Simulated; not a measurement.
A structure of Pt 3C with intrinsic stacking, 8 layers off equilibrium:

```xyz
8
Lattice="2.8073 0.0000 0.0000 -1.4037 2.4312 0.0000 0.0000 0.0000 18.3375" Properties=species:S:1:pos:R:3 pbc="T T T"
Pt     0.0000     0.0000     0.0000
Pt     0.0000     1.6208     2.2922
Pt     0.0000     3.2416     4.5844
Pt     0.0000     0.0000     6.8765
Pt     0.0000     1.6208     9.1687
Pt     0.0000     3.2416    11.4609
Pt     0.0000     0.0000    13.7531
Pt     0.0000     1.6208    16.0453
```

Computed with PBE (plane waves to 420 eV, PAW). Spin–orbit coupling is left out. Its k-point mesh 21×21×3, Fermi–Dirac width 0.05 eV.

Q: What forces act on the atoms (eV/Å, in the order given), and what is the pressure?

A: 
```json
[
 {"atom": "Pt1", "Fx": "0.000", "Fy": "0.000", "Fz": "0.173"},
 {"atom": "Pt2", "Fx": "0.000", "Fy": "0.000", "Fz": "0.177"},
 {"atom": "Pt3", "Fx": "0.000", "Fy": "0.000", "Fz": "-0.037"},
 {"atom": "Pt4", "Fx": "0.000", "Fy": "0.000", "Fz": "-0.018"},
 {"atom": "Pt5", "Fx": "0.000", "Fy": "0.000", "Fz": "0.018"},
 {"atom": "Pt6", "Fx": "0.000", "Fy": "0.000", "Fz": "0.037"},
 {"atom": "Pt7", "Fx": "0.000", "Fy": "0.000", "Fz": "-0.177"},
 {"atom": "Pt8", "Fx": "0.000", "Fy": "0.000", "Fz": "-0.173"}
]
```

Pressure: 0.34 GPa.
